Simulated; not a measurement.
# MgO, response to strain

Start from MgO in the rock salt structure (space group Fm-3m, No. 225).

```yaml
crystal:
  lattice:
    - [0.00000, 2.12687, 2.12687]
    - [2.12687, 0.00000, 2.12687]
    - [2.12687, 2.12687, 0.00000]
  atoms:
    - { symbol: Mg, position: [0.00000, 0.00000, 0.00000] }
    - { symbol: O, position: [0.50000, 0.50000, 0.50000] }
```

Cartesian axes are those of the cell as printed.

Strains are applied to the cell and any free atomic positions relax.

All numbers come from Kohn–Sham DFT with the PBE functional, run with PAW and 420 eV plane waves, no SOC.

Notes on the quantities. energy relative to the base: free energy F.

| uniaxial strain ε_zz (%) | energy relative to the base (meV/atom) |
|---|---|
| -3 | 8.2 |
| -2.5 | 5.6 |
| -2 | 3.5 |
| -1.5 | ? |
| -1 | 0.9 |
| -0.5 | 0.2 |
| 0 | 0.0 |

Problem. Fit ΔE = Aε² + Bε³ (ε in %) to the rows shown and predict the withheld row.

Solution. Least squares on the printed values gives A = 0.822 and B = -0.030 meV/atom (largest residual 0.0 meV/atom); this predicts 1.9 meV/atom, and the run gives 1.9 meV/atom, in agreement.

Stability against distortions was not tested.
